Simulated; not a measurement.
Take Ta in the bcc (W type) structure (space group Im-3m, No. 229; a = 3.2823 Å; relaxed with 0.1 eV smearing) as the base. Axes: x, y, z lie along the cube axes.

Level of theory: PBEsol (plane waves to 420 eV, PAW, no spin-orbit coupling).

Strains are applied to the cell and any free atomic positions relax.

One change was made to it. Results:

The energy goes up by 6.5 meV/atom; the shortest interatomic distance shrinks by 0.038 Å to 2.805 Å.

Name the change that was made.
A) tensor shear ε_xy = +1.43 %
B) tensor shear ε_xy = +1.71 %
C) tensor shear ε_xy = +2.00 %

C, tensor shear ε_xy = +2.00 %. For comparison, the energy relative to the base in the other runs: tensor shear ε_xy = +1.71 % gives +4.7 meV/atom; tensor shear ε_xy = +1.43 % gives +3.3 meV/atom.

Stability against distortions was not tested. All final runs are without spin polarisation.

The program is a quantum-chemistry and plane-wave code.
